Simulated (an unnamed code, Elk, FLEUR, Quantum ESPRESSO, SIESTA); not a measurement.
# Code comparison for CaBr₂ (Pnnm, 6 atoms in the cell)

Self-consistent single point.

```yaml
crystal:
  lattice:
    - [6.65497, 0.00000, 0.00000]
    - [0.00000, 6.90553, 0.00000]
    - [0.00000, 0.00000, 4.36577]
  atoms:
    - { symbol: Ca, position: [0.00000, 0.00000, 0.00000] }
    - { symbol: Ca, position: [0.50000, 0.50000, 0.50000] }
    - { symbol: Br, position: [0.27545, 0.32747, 0.00000] }
    - { symbol: Br, position: [0.72455, 0.67253, 0.00000] }
    - { symbol: Br, position: [0.77545, 0.17253, 0.50000] }
    - { symbol: Br, position: [0.22455, 0.82747, 0.50000] }
```

Shared settings, as the unnamed code writes them: kpoints.mp_grid.grid = 2 2 3; magnetization.spin_orbit = true; scf.occupations.method = fixed. Potentials and cutoffs stand in the table.

```json
[
 {"code": "Elk", "model": "PBEsol, spin-orbit coupling in second variation, all-electron FP-LAPW, Elk's shipped species files, LAPW+lo basis", "pressure (GPa)": "–", "largest force (eV/Å)": "–", "gap on the mesh (eV)": "4.412", "cutoff": "rgkmax 7.5"},
 {"code": "FLEUR", "model": "PBEsol, all-electron FLAPW (FLEUR), scalar-relativistic valence with spin-orbit coupling in second variation", "pressure (GPa)": "–", "largest force (eV/Å)": "–", "gap on the mesh (eV)": "4.418", "cutoff": "Kmax 3.9 1/bohr"},
 {"code": "SIESTA", "model": "GGA PBEsol with spin-orbit coupling, numerical atomic orbitals TZP, PseudoDojo PBEsol fully relativistic norm-conserving potentials (rewritten from UPF to PSML)", "pressure (GPa)": "–", "largest force (eV/Å)": "0.110", "gap on the mesh (eV)": "4.148", "cutoff": "grid 300 Ry"},
 {"code": "unnamed code", "model": "PBEsol with spin-orbit coupling, PAW files made with PBE", "pressure (GPa)": "-0.93", "largest force (eV/Å)": "0.056", "gap on the mesh (eV)": "4.414", "cutoff": "default"},
 {"code": "Quantum ESPRESSO", "model": "PBEsol, spin-orbit coupling, PseudoDojo fully relativistic norm-conserving (PBESOL) pseudopotentials", "pressure (GPa)": "-0.94", "largest force (eV/Å)": "0.057", "gap on the mesh (eV)": "4.412", "cutoff": "70 Ry"}
]
```

A dash marks a value that a program does not give, or that is left out as unsure.

Gaps are read on the mesh.

The spread over the programs that give each value: pressure within 0.01 GPa; largest force within 0.054 eV/Å; gap on the mesh within 0.270 eV.

SIESTA uses small atom-centred bases, whose incompleteness enters pressures, forces and empty levels differently from a plane-wave cutoff. Elk and FLEUR treat all electrons, but the usual bases taken here (sphere radii, linearisation, local orbitals, empty states) were not tested for convergence, so the values are no reference for the others. In the gap, SIESTA (by 0.265) lies more than 0.12 eV from the median of the plane-wave programs. In the force vectors, SIESTA (by 0.138) lies more than 0.08 eV/Å from the median of the plane-wave programs.

The starting cell comes from a database of computed structures (which also holds hypothetical and non-ambient phases and stackings), without a prior relaxation at this level.

Keys are those of the unnamed code.
